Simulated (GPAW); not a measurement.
Troubleshooting GPAW: a failed run on LiCaGe₂ (Pnma, 16 atoms in the cell). The aim is a self-consistent single point with DFT PBEsol, plane waves, GPAW PAW datasets PBEsol (made by gpaw-setup).

Cell that was meant: a = 8.0700 Å, b = 3.9300 Å, c = 10.7700 Å, α = 90.00°, β = 90.00°, γ = 90.00°.

Part of the input:

```python
              pbc=True)

calc = GPAW(mode={'name': 'pw', 'ecut': 550},
            xc='AM05',
            kpts=monkhorst_pack((2, 3, 2)) + [0, 0.5 / 3, 0],
            occupations={'name': 'methfessel-paxton', 'width': 0.1, 'order': 0},
            nbands=-20,
```

Output (repeated stretches shortened):

```
Input parameters:
  convergence: {density: 1e-05}
  kpts: [[-0.25       -0.16666667 -0.25      ],
         [-0.25       -0.16666667  0.25      ],
         [-0.25        0.16666667 -0.25      ],
         ...,
         [ 0.25        0.16666667  0.25      ],
         [ 0.25        0.5        -0.25      ],
         [ 0.25        0.5         0.25      ]]
  maxiter: 120
  mode: {ecut: 550,
         name: pw}
  nbands: -20
  occupations: {name: methfessel-paxton,
                order: 0,
                width: 0.1}
  symmetry: {symmorphic: False,
             tolerance: 0.0005}
  xc: AM05

Traceback (most recent call last):
   [... frames left out ...]
FileNotFoundError: Could not find required PAW dataset file "Ge.AM05".

You need to set the GPAW_SETUP_PATH environment variable to point to
the directories where PAW dataset and basis files are stored.  See
https://gpaw.readthedocs.io/install.html#install-paw-datasets
for details.
```

**Question.** From the messages shown, name the fault and mend the input.

**Answer.** The fault is a functional for which no datasets are installed. The program looks for atomic datasets under the functional's name. To fix it, return to the functional that was meant, or generate datasets for the new one. The program stopped before any SCF iteration.

The sound input it was made from differs as follows (other fixes are possible):
```diff
-            xc='AM05',
+            xc='PBEsol',
```

With that input, the run converged in 25 iterations: free energy E − TS (from the program's reference atoms) -65.4720 eV; pressure -1.66 GPa; largest force (vector length) 0.158 eV/Å (DFT PBEsol, plane waves, GPAW PAW datasets PBEsol (made by gpaw-setup)).

On the sound input: the starting cell comes from a database of published, mostly measured structures (it also holds non-ambient and calculated ones), without a prior relaxation at this level. The 2 × 3 × 2 k-point mesh is coarse for this cell, which comes out metallic, so the pressure and forces show that the run works and are not converged PBEsol values.
